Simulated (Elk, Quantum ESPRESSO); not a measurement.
# Equation of state of fcc Sr (space group 225): energy against volume (Elk, PBE)

```xyz
1
Lattice="0.0000 2.9380 2.9380 2.9380 0.0000 2.9380 2.9380 2.9380 0.0000" Properties=species:S:1:pos:R:3 pbc="T T T"
Sr     0.0000     0.0000     0.0000
```

Level of theory: PBE, all-electron FP-LAPW, Elk's shipped species files, default APW+lo basis (Elk 10.2.4). Settings: xctype = 20; rgkmax = 7.98; stype = 3; swidth = 0.00183747 Ha; ngridk = 26 26 26; sphere radii = {Sr: 2.6} bohr. The cell above is the first row's. The rows scale it uniformly. In all rows the k mesh is held. E is the free energy at the stated smearing, counted from the lowest row.

```csv
V (Å^3/atom),E (meV/atom)
50.7192,10.33
51.8218,4.80
52.9244,1.38
54.0270,0.00
55.1296,0.33
56.2322,2.29
57.3348,5.73
58.4374,10.53
59.5400,?
```

Fit E of the 8 rows that show it with the third-order Birch-Murnaghan form, a cubic in V^(-2/3). With u = V^(-2/3) - 0.0696, the rows have u = 0.0033824, 0.0023435, 0.0013408, 0.0003723, -0.0005638, -0.0014692, -0.0023455, -0.0031942. Least squares gives E = -0.089 - 186.2·u + 974049·u² - 2469965·u³. Residuals (row less fit): 0.001, 0.008, -0.026, 0.023, 0.004, -0.005, -0.008, 0.006; standard error 0.019 (degrees of freedom: 4). Its minimum lies at u = 0.0000956, so V0 = (0.0696956)^(-3/2) = 54.35. There d²E/du² = 1947000 and d³E/du³ = -1.482e7, so B0 = (4/9) × 54.35^(-7/3) × 1947000 × 0.160218 = 12.4 GPa (the last factor turns the table's units into GPa), and B0' = 4 + (2/3) × 0.0696956 × (-1.482e7)/1947000 = 3.6.

Task: Predict the withheld E at V = 59.5400 from the fit, and compare with the calculation.

Result: u = -0.0040166, so E = -0.089 - 186.2 × (-0.0040166) + 974049 × (-0.0040166)² - 2469965 × (-0.0040166)³ = 16.533 meV/atom. The calculation gives 16.48 meV/atom, 0.053 meV/atom below the prediction (0.3 % of the range of E in the table). The row lies outside the fitted rows, so this is an extrapolation. From the scatter of the fitted rows alone, a prediction at this place has a standard error of 0.046 meV/atom, so the miss is 1.2 times that.

Carrying the step between the two nearest rows on in a straight line would have given 15.33, off by 1.15; series whose last step already gives the withheld value aren't shown. The reference cell has the volume at which an earlier scan in this program and functional put its minimum by a fit (its basis settings may differ). A plane-wave scan with the same functional (Quantum ESPRESSO, GBRV) gives V0 = 54.86 Å^3/atom and B0 = 11.6 GPa; a Birch-Murnaghan fit to all rows here lies -0.9 % from it in V0 and 7 % in B0; the two differ in basis, and may differ in potentials and mesh. Values depend on the basis (sphere radii, cutoffs, local orbitals), which need not be converged. Sphere radii are the same in all rows. Cutoffs and mesh are single choices, not tested for convergence of this quantity. Series with a scatter that would blur these digits, or in which a gap closes, are not shown. Nor are scans whose minimum lies at an end fitted in this form.
